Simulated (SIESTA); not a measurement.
**One base run on Al2O3 (R-3c, 10 atoms in the cell) and variants with one or two settings moved**

```yaml
crystal:
  lattice:
    - [2.40252, 1.38709, 4.37208]
    - [-2.40252, 1.38709, 4.37208]
    - [0.00000, -2.77419, 4.37208]
  atoms:
    - { symbol: Al, position: [0.14790, 0.14790, 0.14790] }
    - { symbol: Al, position: [0.85210, 0.85210, 0.85210] }
    - { symbol: Al, position: [0.35210, 0.35210, 0.35210] }
    - { symbol: Al, position: [0.64790, 0.64790, 0.64790] }
    - { symbol: O, position: [0.94386, 0.55614, 0.25000] }
    - { symbol: O, position: [0.05614, 0.44386, 0.75000] }
    - { symbol: O, position: [0.25000, 0.94386, 0.55614] }
    - { symbol: O, position: [0.75000, 0.05614, 0.44386] }
    - { symbol: O, position: [0.55614, 0.25000, 0.94386] }
    - { symbol: O, position: [0.44386, 0.75000, 0.05614] }
```

Base run A: LDA PW92, numerical atomic orbitals DZP, PseudoDojo LDA standard norm-conserving potentials (rewritten from UPF to PSML) run with SIESTA, self-consistent single point.

Its settings: XC.functional = LDA; XC.authors = PW92; potentials = PseudoDojo LDA standard; PAO.BasisSize = DZP; PAO.EnergyShift = 0.01 Ry; MeshCutoff = 400 Ry; kgrid.MonkhorstPack = 8 8 8 shifted by 0.5 0.5 0.5; OccupationFunction = MP; OccupationMPOrder = 0; ElectronicTemperature = 20 meV; MaxSCFIterations = 150; SCF.Mixer.Method = Broyden; SCF.Mixer.Weight = 0.2; SCF.Mixer.History = 6; SCF.DM.Tolerance = 1.0E-05.

The starting cell comes from a database of computed structures (which also holds hypothetical and non-ambient phases and stackings), without a prior relaxation at this level. Values carry the incompleteness of an atom-centred basis. In the base run, with a pressure of about -10 GPa the cell is away from its equilibrium volume at this level. The shifted mesh does not hold Γ, so a gap read on it misses any band edge there.

ΔF is the free energy per atom less that of run A. A dash stands where there is no value to compare (another energy zero or no entropy term, no result, no spin, no clean gap, or a mesh too coarse for one). Absolute energies have different zeros for different potentials, functionals, Hubbard and dispersion terms and are not compared across them.

```csv
run,change,ΔF (meV/atom),pressure (GPa),largest force (eV/Å),gap on the mesh (eV),k-points,valence electrons
A,base,0.00,-9.63,0.182,5.957,256,48
B,XC.functional: LDA → GGA; XC.authors: PW92 → WC; pseudopotentials: PseudoDojo LDA standard → PseudoDojo PBE standard [GGA WC],–,-0.37,0.153,5.873,256,48
C,OccupationFunction: MP → FD; OccupationMPOrder: 0 → default; ElectronicTemperature: 20 meV → 300 meV,0.00,-9.63,0.182,5.957,256,48
D,SCF.DM.Tolerance: 1.0E-05 → default; SCF.DM.Converge: default → false; SCF.H.Converge: default → false; SCF.FreeE.Converge: default → true; SCF.FreeE.Tolerance: default → 1.0E-03 eV,0.03,-9.59,0.179,5.955,256,48
E,"1 x 2 x 1 supercell, mesh divided to match; kgrid.MonkhorstPack: 8 8 8 shifted by 0.5 0.5 0.5 → 8 4 8 shifted by 0.5 0.5 0.5",0.00,-9.63,0.182,5.957,128,96
F,Charge.Hirshfeld: default → end; Charge.Voronoi: default → end,–,-9.63,0.182,5.957,256,48
G,PAO.BasisSize: DZP → TZP,–,-11.40,0.167,5.953,256,48
H,MaxSCFIterations: 150 → 300; SCF.Mixer.History: 6 → 5,0.00,-9.63,0.182,5.957,256,48
I,MaxSCFIterations: 150 → 300; SCF.Mixer.Weight: 0.2 → 0.05,0.00,-9.63,0.182,5.957,256,48
```

Run G against A: The pressure goes from -9.63 to -11.40 GPa, the largest force goes from 0.182 to 0.167 eV/Å and the gap on the mesh hardly changes (5.957 to 5.953 eV).

Run B against A: The pressure goes from -9.63 to -0.37 GPa, the largest force goes from 0.182 to 0.153 eV/Å and the gap on the mesh goes from 5.957 to 5.873 eV.
